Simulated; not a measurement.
```xyz
8
Lattice="2.7407 0.0000 0.0000 -1.3703 2.3735 0.0000 0.0000 0.0000 17.8826" Properties=species:S:1:pos:R:3 pbc="T T T"
Ir     0.0000     0.0000     0.0000
Ir     0.0000     3.1647     2.2440
Ir     0.0000     1.5823     4.4628
Ir     0.0000     0.0000     6.6972
Ir     0.0000     1.5823     8.9413
Ir     0.0000     0.0000    11.1854
Ir     0.0000     1.5823    13.4198
Ir     0.0000     3.1647    15.6386
```

Method: PBE (plane waves to 420 eV, PAW). Scalar-relativistic, without spin–orbit coupling. Its k-point mesh 27×27×6, Fermi–Dirac width 0.1 eV.

Problem. Which polytype is this, and how does it compare with the cubic form?

Solution. Ir 8H (hcchhhcc), stacking ACBABABC, hexagonality 50 %, space group P-6m2 (a stacking that need not occur in nature); +36 meV/atom against 3C, layer spacing over a = 0.8156 (ideal 0.8165).
